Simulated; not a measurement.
Polymorphs of ZnS, r2SCAN with spin-orbit coupling, rigid bands; geometry: cell and atoms relaxed with PBEsol.
- F-43m, primitive cell of 2: a = 3.788 Å, b = 3.788 Å, c = 3.788 Å, α = 60.00°, β = 60.00°, γ = 60.00°
- P6_3mc, primitive cell of 4: a = b = 3.782 Å, c = 6.208 Å, α = β = 90.00°, γ = 120.00°

```json
[
 {"Space group": "F-43m", "volume per atom (Å³)": "19.2", "band gap": "2.77 eV", "electron conductivity mass": "0.21 mₑ", "hole conductivity mass": "0.85 mₑ", "Seebeck coefficient, n-type 1e19 cm⁻³": "-117 μV/K"},
 {"Space group": "P6_3mc", "volume per atom (Å³)": "19.2", "band gap": "[?]", "electron conductivity mass": "0.21 mₑ", "hole conductivity mass": "1.14 mₑ", "Seebeck coefficient, n-type 1e19 cm⁻³": "[?]"}
]
```

Problem. Some entries are withheld; supply them.

Solution. 
- P6_3mc, band gap: 2.85 eV
- P6_3mc, Seebeck coefficient, n-type 1e19 cm⁻³: -119 μV/K

Masses are for dilute carriers at 300 K, harmonic means over directions unless an axis is named. Seebeck coefficients are for the stated density at 300 K, with one relaxation time for all states and whether or not that doping can be reached.

ZnS (P6_3mc) is not the form stable at room temperature and pressure; it is a metastable, high-pressure, high- or low-temperature or hypothetical form.
